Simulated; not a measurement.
Base system: YOF (space group R-3m, No. 166).

```
YOF
1.0
    1.88710     1.08951     6.27280
   -1.88710     1.08951     6.27280
    0.00000    -2.17903     6.27280
Y O F
2 2 2
Cartesian
  0.00000   0.00000  13.94932
  0.00000   0.00000   4.86906
  0.00000   0.00000  11.69611
  0.00000   0.00000   7.12227
  0.00000   0.00000   2.44923
  0.00000   0.00000  16.36915
```

Levels (PAW): PBEsol (420 eV, no spin-orbit coupling); HSE06 (420 eV, spin-orbit coupling left out).

The geometry is relaxed with PBEsol.

| Property | Value |
|---|---|
| PBEsol lowest conduction level above the VBM at special points | S₂ 4.96 eV; S₀ 4.96 eV; H₀ 4.97 eV; Γ 5.53 eV |

With HSE06 at the same geometry, the lowest conduction level above the VBM at special points becomes S₂ 6.68 eV; S₀ 6.68 eV; H₀ 6.70 eV; Γ 7.30 eV (PBEsol: S₂ 4.96 eV; S₀ 4.96 eV; H₀ 4.97 eV; Γ 5.53 eV).

Single points use the geometry relaxed with PBEsol. HSE06 gaps are upper bounds (no full band path). The levels and masses belong to the bands next to the band gap. Stability against distortions was not tested.
